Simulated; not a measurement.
Results of r²SCAN (plane waves, PAW) for antifluorite Be2C.

Numerical settings: plane-wave cutoff 600 eV, 14×14×14 k mesh, scalar-relativistic PAW data made under PBE.

Computed at the level's own relaxed cell.

Hill averages of the elastic tensor: K = 206.9 GPa, G = 242.7 GPa. Volume 6.723 Å³/atom, mean atomic mass 10.012 u.

Question: Work out the density, the sound velocities of a polycrystal and the elastic Debye temperature at this level.

Answer: ρ = 1.66054 × 10.012/6.723 = 2.473 g/cm³. v_l = √[(K + 4G/3)/ρ] = 14.646 km/s and v_t = √(G/ρ) = 9.907 km/s. The mean follows from 3/v_m³ = 1/v_l³ + 2/v_t³: v_m = 10.810 km/s. Θ_D = (ħ/k_B) v_m (6π²/V)^(1/3) = 76.38 K Å s/km × 10.810 × 2.0652 Å⁻¹ = 1705 K, counting all atoms of the cell.
